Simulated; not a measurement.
The parent structure is Ni3Ge in the Cu3Au type structure (space group Pm-3m, No. 221; a = 3.534 Å; weakly magnetic (sensitive to the mesh)).

Level of theory: r2SCAN (PAW; 500 eV plane waves; no SOC), earlier PAW set.

For the base:

The volume per atom comes out as 11.04 Å³.

Now apply this change: a hydrostatic pressure of 9 GPa.

**Question.** How does this affect the volume per atom?

**Answer.** The volume per atom falls by 0.413 Å³ (11.04 Å³ → 10.62 Å³).

The magnetic state is the one reached from the starting moments; the real material's order can differ, and small cells can't hold many antiferromagnetic ones. Load acts through the strain it causes; cell and atoms are relaxed under it. No phonon test of stability was made. Competing high-pressure phases were not computed. Seeded moments were not kept for pressure 9 GPa and the base.
